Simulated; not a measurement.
Start from KF in the rock salt structure (space group Fm-3m, No. 225; a = 5.421 Å). Axes: x, y, z lie along the cube axes.

Level of theory: DFT with PBE, PAW potentials and a 420 eV plane-wave cutoff, no SOC.

Strains are applied to the cell and any free atomic positions relax; under biaxial strain the out-of-plane vector relaxes too.

One change was made to it. Results:

| quantity | base | after |
|---|---|---|
| valence-band top at Γ (three highest levels, from the VBM) | 0.00, 0.00, 0.00 eV | 0.00, 0.00, -0.05 eV |
| pressure (mean of the normal stresses, compression positive) | 0.00 GPa | 0.90 GPa |
| energy relative to the base (free energy F) | 0 meV/atom | +4.1 meV/atom |

**Question.** What was done to the base?
(A) biaxial strain +1.25 %, plane normal [111], relaxed out of plane
(B) biaxial strain −2.50 %, plane normal [111], relaxed out of plane
(C) biaxial strain −2.08 %, plane normal [111], relaxed out of plane
(D) biaxial strain +0.42 %, plane normal [111], relaxed out of plane

**Answer.** B, biaxial strain −2.50 %, plane normal [111], relaxed out of plane. For comparison, the valence-band top at Γ in the other runs: biaxial strain +0.42 %, plane normal [111], relaxed out of plane gives 0.00, -0.01, -0.01 eV; biaxial strain −2.08 %, plane normal [111], relaxed out of plane gives 0.00, 0.00, -0.04 eV; biaxial strain +1.25 %, plane normal [111], relaxed out of plane gives 0.00, -0.02, -0.02 eV.

The levels and masses belong to the bands next to the band gap. No phonon test of stability was made.
